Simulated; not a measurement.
## Band gap on the k points sampled of CaO (Fm-3m, No. 225; start mp-1079707) at several levels of theory

No measured value is used here.

Question: Put these levels in order of the band gap on the k points sampled that they give for CaO (Fm-3m, No. 225; start mp-1079707), smallest first: HSE06, LDA, PBE0, r²SCAN0.

Answer: LDA (3.48 eV), HSE06 (5.31 eV), PBE0 (6.05 eV), r²SCAN0 (6.42 eV)

The gap is indirect, from Γ to X of the primitive rocksalt cell; the 8-atom cell that was run folds X onto Γ, so that it looks direct there. Computed values are for a static lattice.  Values are at the PBE-D3(BJ) cell. Cutoffs and k meshes differ between the levels. The program's density-functional and Hartree–Fock values are scalar-relativistic unless marked +SOC, with PAW data made under PBE.

A start named mp-… is a Materials Project structure, which can be a computed phase never made.
